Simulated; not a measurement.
ZnSe under load (space group P6_3mc), PBEsol with spin-orbit coupling, rigid bands. Condition of this run: uniaxial stress zz = 1 GPa (compression positive) (the target of the relaxation). Band gap 1.21 eV, N_c = 8.23e17 cm⁻³ and N_v = 2.31e19 cm⁻³ at 300 K, conductivity masses along z (a = (3.99, 0.00, 0.00) Å; b = (-1.99, 3.45, 0.00) Å; c = (0.00, 0.00, 6.47) Å) of 0.0980 mₑ (electrons) and 0.900 mₑ (holes). Take k_BT = 0.02585 eV.

### Question
Find the intrinsic carrier density and the intrinsic Fermi level.

### Answer
n_i = √(N_c N_v) exp(−E_g/2k_BT) = 4.36e18 × exp(−23.40) = 3.0e8 cm⁻³. The level lies (k_BT/2) ln(N_v/N_c) = 43 meV from mid-gap (positive towards the conduction band). Each 0.1 eV added to the gap lowers n_i by a factor of 6.9.

### Question
What built-in voltage has an abrupt junction with N_A = 1e16 and N_D = 1e17 cm⁻³, all dopants ionised?

### Answer
V_bi = E_g/e − (k_BT/e) ln(N_c N_v/(N_A N_D)) = 1.21 − 0.02585 × 9.85 = 0.96 V, for the computed gap.

### Question
What thermal injection velocity √(2k_BT/πm) limits a ballistic channel along the direction named?

### Answer
1.72e7 cm/s for electrons and 5.67e6 cm/s for holes, a ratio of √(m_h/m_e) = 3.03, for dilute carriers.

Rigid bands with the computed gap; masses take one relaxation time for all states.
